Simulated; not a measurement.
**Input and output of a self-consistent single point for a (001) slab of CsPbBr3 (cut from a parent of space group no. 221; 5 atoms in the cell) (unnamed code)**

Level of theory: PBE (plane waves, PAW; the unnamed code).

This input was run:

Unnamed-code input:
```yaml
# CsPbBr3
crystal:
  lattice:
    - [5.948630, 0.000000, 0.000000]
    - [0.000000, 5.948630, 0.000000]
    - [0.000000, 0.000000, 18.974300]
  atoms:
    - { symbol: Cs, position: [0.002453, 0.004282, 0.579560] }
    - { symbol: Pb, position: [0.499691, 0.498879, 0.419748] }
    - { symbol: Br, position: [0.501756, 0.499801, 0.578849] }
    - { symbol: Br, position: [0.002190, 0.493027, 0.422271] }
    - { symbol: Br, position: [0.493910, 0.004011, 0.421195] }
basis:
  ecutwfc: 30.9 Ry
kpoints:
  mp_grid: { grid: [5, 5, 1] }
hamiltonian:
  xc: pbe
  pseudopotentials: { kind: paw }
scf:
  occupations: { method: gaussian, width: 0.02 Ry }
output:
  forces: true
  eigenvalues: true
  stress: true
```

Log, with long lists cut:

```
Pseudopotentials: kind: paw
Pseudopotential: Cs, paw, valence charge 9
Pseudopotential: Pb, paw, valence charge 14
Pseudopotential: Br, paw, valence charge 7
Crystal: 5 atoms, lattice volume = 671.428 Å³
Basis set: ecut = 420.4159175005146 eV, 13087 PW (Γ), exchange–correlation on 80×80×256 points (8 copies of the dense FFT grid, shifted against one another)
Bands: 27, of which v1, the nominal top of the filled ones, is band 22 counted from 1 (21 counted from 0)
Symmetry: 1 space group operations
Space group: P1 (ITA 1), of the structure as read, at distance tolerance 8.8e-5 Å
k-points: 13 of 25 (time reversal used)
Initial density: superposition of atomic densities (neutral atoms: chi_scale 0, normalization atom), corrected by the library's trained network
Initial wavefunctions: pseudopotential atomic-orbital guess
Eigensolver: davidson
Functional: x = pbe(κ = 0.804, μ = 0.2195149727645171), c = pbe(β = 0.06672455060314922)
SCF iter   1: F=—  HF=-25932.723773 eV  |F-HF|=—  |Δ(HF+E_count)|=         —  Δρ=9.84e-4  dr2=3.60e-2  ethr=1.77e-3  ⟨swp⟩=10.4  Hψ=2119  notcnv=0
all-band conjugate gradients solve this SCF's bands
preconditioner: auto → Resta (q_TF=auto, 1.732 Å⁻¹)
SCF iter   2: F=—  HF=-25932.717145 eV  |F-HF|=—  |Δ(HF+E_count)|=   6.63e-3  Δρ=4.30e-4  dr2=2.13e-3  ethr=8.17e-5  ⟨swp⟩=2.0  Hψ=692  notcnv=0
SCF iter   3: F=—  HF=-25932.717113 eV  |F-HF|=—  |Δ(HF+E_count)|=   3.29e-5  Δρ=1.49e-4  dr2=2.09e-4  ethr=4.84e-6  ⟨swp⟩=2.1  Hψ=617  notcnv=0
SCF iter   4: F=—  HF=-25932.717535 eV  |F-HF|=—  |Δ(HF+E_count)|=   4.23e-4  Δρ=3.87e-5  dr2=1.32e-5  ethr=4.74e-7  ⟨swp⟩=2.0  Hψ=534  notcnv=0
SCF iter   5: F=—  HF=-25932.717480 eV  |F-HF|=—  |Δ(HF+E_count)|=   5.56e-5  Δρ=9.52e-6  dr2=7.11e-7  ethr=3.01e-8  ⟨swp⟩=2.0  Hψ=596  notcnv=0  defer=2
SCF iter   6: F=-25932.717480 eV  HF=-25932.717480 eV  |F-HF|=1.09e-7  |Δ(HF+E_count)|=   5.68e-7  Δρ=2.64e-6  dr2=6.18e-8  ethr=2.27e-10  ⟨swp⟩=14.9  Hψ=2479  notcnv=0
SCF 1 converged in 6 iterations: F = -25932.717480 eV  dr2 = 6.18e-8
SCF converged after 6 iterations
Free energy (F): -25932.717480 eV
Harris-Foulkes:  -25932.717480 eV  (|F-HF|=1.09e-7)
Internal energy: -25932.717480 eV  (E = F + TS)
E sigma→0 (E₀):  -25932.717480 eV
Fermi energy:    -1.296795 eV
--- Per-component energies (eV) ---
  E_band       = -485.813555
  E_kinetic    = 825.546813
  E_local      = -10832.457134  (includes V_loc(G=0)·N_el)
  E_nonlocal   = 590.531462
  E_hartree    = 4941.993976
  E_xc         = -1187.410209
  E_vxc        = -567.582952  (∫ρ·V_xc dr)
  E_paw        = -22209.670752  (= ΣΔE_a)
  E_vpaw       = -385.836541  (= ΣTr[D̂ρ^β])
  E_aug_tail   = 0.000045  (compensation charges beyond the density's cutoff)
  E_ewald      = 1938.748320
  E_smearing   = -0.000000  (= −TS)
  E_closure    = 0.000000  (closes the sum)
  Σ components = -25932.717480   (vs F -25932.717480, Δ=0.00e0)
--- Forces (eV/Å), atoms counted from 1 ---
  atom   1  Cs     0.00273865     0.00585894    -0.48061751
  atom   2  Pb     0.01138468     0.01994867     0.46215507
  atom   3  Br    -0.00121989     0.00318178    -0.21401506
  atom   4  Br    -0.02347350     0.01442545     0.11653749
  atom   5  Br     0.01056474    -0.04342567     0.11583851
  max |Σ_I F_I| component: 1.02e-4 eV/Å
--- Stress (GPa, compression-positive) ---
       -0.154137      -0.001803       0.000906
       -0.001803      -0.156733       0.006413
        0.000906       0.006413      -0.506390
  P = ⅓ Tr σ = -0.2724 GPa (-2.724 kbar)
  The stress holds the Pulay correction. Without it, at fixed plane waves, as pw.x and ABINIT print it: P = -0.2750 GPa
--- Band table (eV; the first three rows and the last of 13) ---
  k-point 0: bands = ["-23.8778", "-18.8133", "-18.8006", "-18.7387", "-18.7382", "-18.6868", "-16.0998", "-15.7580", "-15.5903", "-10.6808", "-10.6299", "-10.6290", "-9.1180", "-5.6905", "-5.6876", "-4.7229", "-3.8240", "-3.8215", "-3.6332", [...]
  k-point 1: bands = ["-23.8776", "-18.8113", "-18.7877", "-18.7388", "-18.7384", "-18.6870", "-16.0671", "-15.7643", "-15.6384", "-10.6809", "-10.6315", "-10.6276", "-9.3775", "-5.6551", "-5.0850", "-4.6444", "-3.9951", "-3.8440", "-3.6266", [...]
  k-point 2: bands = ["-23.8772", "-18.8106", "-18.7641", "-18.7390", "-18.7386", "-18.6874", "-15.9771", "-15.8182", "-15.7103", "-10.6810", "-10.6355", "-10.6239", "-9.7003", "-5.5945", "-4.6202", "-4.2744", "-3.9495", "-3.8778", "-3.6717", [...]
  k-point 12: bands = ["-23.8770", "-18.8019", "-18.7575", "-18.7394", "-18.7384", "-18.6877", "-15.9577", "-15.8189", "-15.7422", "-10.6813", "-10.6425", "-10.6318", "-9.9264", "-5.0260", "-4.5519", "-4.2405", "-4.0693", "-3.9629", "-3.6787", [...]
```

The run converged in 6 iterations.

The starting cell comes from a database of computed structures (which also holds hypothetical and non-ambient phases and stackings), without a prior relaxation at this level. The slab is cut from that crystal, and its faces are unrelaxed. Its atoms were displaced at random. Spin-orbit coupling is off. Spin polarisation is off, though cut faces can carry moments; a gap of a slab can lie between surface states. The two faces of this cut differ, and no dipole correction was used.
